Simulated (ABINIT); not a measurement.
Checking a run of ABINIT on YMgAlGe2 (P3m1, 5 atoms in the cell). The aim is a self-consistent single point with DFT, PBEsol, plane waves, norm-conserving pseudopotentials (PseudoDojo nc-sr-04 PBEsol standard).

Cell that was meant: a = 4.2312 Å, b = 4.2312 Å, c = 6.7554 Å, α = 90.00°, β = 90.00°, γ = 120.00°.

Part of the input:

```
nshiftk 1
shiftk 0 0 0
nstep 50
toldfe 0.01
prtwf 0
prtden 0
prtvol 1
```

Output, abridged:

```
 Symmetries : space group P3 m 1 (#156); Bravais hP (primitive hexag.)

 -outvars: echo values of preprocessed input variables --------
   [... lines left out ...]
     nproj     2     2     2

12 -116133 1 -1 1510                          pspcod,pspxc,lmax,lloc,mmax
     nproj     2     2     0

12 -116133 2 -1 1876                          pspcod,pspxc,lmax,lloc,mmax
     nproj     2     2     2

12 -116133 2 -1 1560                          pspcod,pspxc,lmax,lloc,mmax
     nproj     2     2     2

   4.68778310E+03                                ecore*ucvol(ha*bohr**3)

_setup2: Arith. and geom. avg. npw (full set) are    9189.560    9189.555
--- !BeginCycle
solver: {iscf: 7, nstep: 50, nline: 4, wfoptalg: 0, }
tolerances: {toldfe: 1.00E-02, }
...

     iter   Etot(hartree)      deltaE(h)  residm     vres2
 ETOT  1  -277.67608722222    -2.777E+02 7.569E-01 7.873E+02
 ETOT  2  -280.71518789743    -3.039E+00 5.153E-02 1.476E+03
 ETOT  3  -280.85828325727    -1.431E-01 1.364E-02 3.455E+02
 ETOT  4  -280.90250007284    -4.422E-02 7.925E-03 2.240E+00
 ETOT  5  -280.90262710836    -1.270E-04 2.030E-03 7.102E-02
 ETOT  6  -280.90263242576    -5.317E-06 1.564E-03 1.439E-02
 At SCF step    6, etot is converged :
  for the second time, diff in etot=  5.317E-06 < toldfe=  1.000E-02

 Cartesian components of stress tensor (hartree/bohr^3)
  sigma(1 1)= -3.98760356E-05  sigma(3 2)=  0.00000000E+00
  sigma(2 2)= -3.98760355E-05  sigma(3 1)=  0.00000000E+00
  sigma(3 3)= -5.37290517E-05  sigma(2 1)=  1.40154713E-14

 ----iterations are completed or convergence reached----

 reduced coordinates (array xred) for    5 atoms
       0.000000000000      0.000000000000      0.005870000000
       0.666666666667      0.333333333333      0.360830000000
       0.333333333333      0.666666666667      0.629650000000
       0.333333333333      0.666666666667      0.244370000000
       0.666666666667      0.333333333333      0.759270000000
   [... lines left out ...]
 Fermi (or HOMO) energy (eV) =   6.02071   Average Vxc (eV)= -10.26864
total_energy        : -2.80902632425764E+02
   [... lines left out ...]
total_energy_eV     : -7.64374935822195E+03
band_energy         : -3.12815755214970E+01
...

-Cartesian components of stress tensor (GPa)         [Pressure=  1.3090E+00 GPa]
- sigma(1 1)= -1.17319327E+00  sigma(3 2)=  0.00000000E+00
- sigma(2 2)= -1.17319327E+00  sigma(3 1)=  0.00000000E+00
- sigma(3 3)= -1.58076301E+00  sigma(2 1)=  4.12349332E-10

 Calculation completed.
```

Can these results be used? Check the input.

The results are close to the sound ones and would serve for rough work. The doubtful point is a convergence threshold that is too loose. A loop that stops early leaves an energy error of second order in the density error, but errors of first order in forces and stress. The run converged in 6 iterations without an error; against the sound input the free energy stays essentially unchanged (within 1 meV/atom), the pressure moves little (1.38 to 1.31 GPa) and the largest force goes from 0.178 to 0.196 eV/Å.

An input that runs soundly differs in these lines (not the only fix; some lines may just follow from the change or write a value another way):
```diff
-toldfe 0.01
+tolvrs 1.0e-10
```

With that input, the run converged in 13 iterations: free energy E − TS -7643.75 eV; Fermi level (on the code's own zero) 6.02 eV; pressure 1.38 GPa; largest force (vector length) 0.178 eV/Å (DFT, PBEsol, plane waves, norm-conserving pseudopotentials (PseudoDojo nc-sr-04 PBEsol standard)).

On the sound input: the starting cell comes from a database of computed structures (which also holds hypothetical and non-ambient phases and stackings), without a prior relaxation at this level. Its lattice was rescaled by a random factor within 2.5 % of one.
